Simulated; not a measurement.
CdSe, pressure series

Start from CdSe in the zinc blende structure (space group F-43m, No. 216; a = 6.082 Å).

Cell and atoms are relaxed at each pressure.

Calculations: PBEsol, spin-orbit coupling left out.

```
change               band gap  lattice parameter a
-----------------  ----------  -------------------
base                  0.48 eV              6.082 Å
pressure −2 GPa       0.40 eV              6.169 Å
pressure −1 GPa       0.44 eV              6.123 Å
pressure 0.9 GPa      0.51 eV              6.048 Å
pressure 2.1 GPa      0.55 eV              6.008 Å
pressure 4.5 GPa      0.62 eV              5.936 Å
pressure 9 GPa        0.72 eV              5.828 Å
pressure 15 GPa       0.82 eV              5.716 Å
pressure 22.5 GPa     0.92 eV              5.607 Å
pressure 30 GPa    (withheld)           (withheld)
```

### Question
Complete the table.

### Answer

- pressure 30 GPa, band gap: 0.99 eV
- pressure 30 GPa, lattice parameter a: 5.519 Å

Load acts through the strain it causes; cell and atoms are relaxed under it. No phonon test of stability was made. Tetrahedral semiconductors of this kind turn to denser phases somewhere between about 1 and 50 GPa; those were not computed, so compressed cells here can lie past the real transition.
